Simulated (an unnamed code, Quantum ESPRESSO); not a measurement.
A Quantum ESPRESSO input for a self-consistent single point of Te₂Ru (Pnnm, 6 atoms in the cell) (DFT, PBEsol, plane waves, GBRV 1.5 ultrasoft (PBESOL) pseudopotentials):

```fortran
&CONTROL
    calculation = 'scf',
    outdir = './tmp',
    pseudo_dir = './',
    tprnfor = .true.,
    tstress = .true.,
/
&SYSTEM
    ibrav = 8,
    celldm(1) = 9.9701421212,
    celldm(2) = 1.207582981866,
    celldm(3) = 0.758103720035,
    nat = 6,
    ntyp = 2,
    ecutwfc = 40,
    ecutrho = 320,
    occupations = 'smearing',
    smearing = 'fermi-dirac',
    degauss = 0.000734986,
/
&ELECTRONS
    conv_thr = 1.0d-10,
    mixing_beta = 0.7,
/
ATOMIC_SPECIES
Te   127.6000  te_pbesol_v1.uspp.F.UPF
Ru   101.0700  ru_pbesol_v1.2.uspp.F.UPF
ATOMIC_POSITIONS {crystal}
Te    0.2198100000    0.3669100000    0.0000000000
Te    0.7801900000    0.6330900000    0.0000000000
Te    0.7198100000    0.1330900000    0.5000000000
Te    0.2801900000    0.8669100000    0.5000000000
Ru    0.0000000000    0.0000000000    0.0000000000
Ru    0.5000000000    0.5000000000    0.5000000000
K_POINTS {automatic}
3 3 4  0 0 0
```

Question: Give the unnamed-code input for the same structure, mesh, smearing and functional.

Answer: One input that does it (others would too):

Unnamed-code input:
```yaml
crystal:
  lattice:
    - [5.27597200, 0.00000000, 0.00000000]
    - [0.00000000, 6.37117400, 0.00000000]
    - [0.00000000, 0.00000000, 3.99973400]
  atoms:
    - { symbol: Te, position: [0.21981000, 0.36691000, 0.00000000] }
    - { symbol: Te, position: [0.78019000, 0.63309000, 0.00000000] }
    - { symbol: Te, position: [0.71981000, 0.13309000, 0.50000000] }
    - { symbol: Te, position: [0.28019000, 0.86691000, 0.50000000] }
    - { symbol: Ru, position: [0.00000000, 0.00000000, 0.00000000] }
    - { symbol: Ru, position: [0.50000000, 0.50000000, 0.50000000] }
kpoints:
  mp_grid: { grid: [3, 3, 4] }
hamiltonian:
  xc: pbesol
  pseudopotentials: { paw: { folder: ./paw }, kind: paw }
scf:
  occupations: { method: fermi_dirac, width: 0.01 }
output:
  forces: true
  eigenvalues: true
  stress: true
```

Basis, cutoffs, solver keys and any potentials are the target program's own. This input uses DFT, PBEsol, plane waves, PAW files made with PBE.

The starting cell comes from a database of computed structures (which also holds hypothetical and non-ambient phases and stackings), without a prior relaxation at this level. Its lattice was rescaled by a random factor within 2.5 % of one.
